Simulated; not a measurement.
Start from Al in the fcc (Cu type) structure (space group Fm-3m, No. 225; relaxed with 0.1 eV smearing).

```
CELL_PARAMETERS angstrom
      0.00000     1.99683     1.99683
      1.99683     0.00000     1.99683
      1.99683     1.99683     0.00000
ATOMIC_POSITIONS crystal
  Al 0.00000 0.00000 0.00000
```

Cartesian axes are those of the cell as printed.

The values are results of r2SCAN, no SOC, not measurements.

It is then changed as follows: tensor shear ε_xy = +1.71 % (engineering shear γ = 0.0342); the atoms relax in the strained cell.

Q: Predict the stress tensor and what it implies for the stiffness.

A: Stress of the strained cell less that of the base (GPa, compression positive):
```
    0.2    -1.6     0.0
   -1.6     0.2     0.0
    0.0     0.0     0.1
```

Then −Δσ/γ with γ = 2ε = 0.0342 gives secant stiffness values (nonlinear terms included at this strain): C66 ≈ 45 GPa.

No phonon test of stability was made.
